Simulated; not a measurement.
# Response to strain in BP

Take BP in the zinc blende structure (space group F-43m, No. 216) as the base.

```yaml
crystal:
  lattice:
    - [0.00000, 2.27418, 2.27418]
    - [2.27418, 0.00000, 2.27418]
    - [2.27418, 2.27418, 0.00000]
  atoms:
    - { symbol: B, position: [0.00000, 0.00000, 0.00000] }
    - { symbol: P, position: [0.25000, 0.25000, 0.25000] }
```

Cartesian axes are those of the cell as printed.

Strains are applied to the cell and any free atomic positions relax.

The values are results of an electronic-structure code, PBE, PAW, cutoff 420 eV, spin-orbit coupling left out, not measurements.

Candidates:
(a) uniaxial strain ε_zz = −2.50 %
(b) uniaxial strain ε_zz = −0.50 %
(c) uniaxial strain ε_zz = −1.50 %
(d) uniaxial strain ε_zz = +2.50 %

Base values:

* **Smallest direct gap**: 3.39 eV

Problem. Order them by smallest direct gap, highest first.

Solution. (b) uniaxial strain ε_zz = −0.50 % (3.35 eV), (c) uniaxial strain ε_zz = −1.50 % (3.26 eV), (d) uniaxial strain ε_zz = +2.50 % (3.23 eV), (a) uniaxial strain ε_zz = −2.50 % (3.18 eV)

Whether these cells are dynamically stable was not tested.
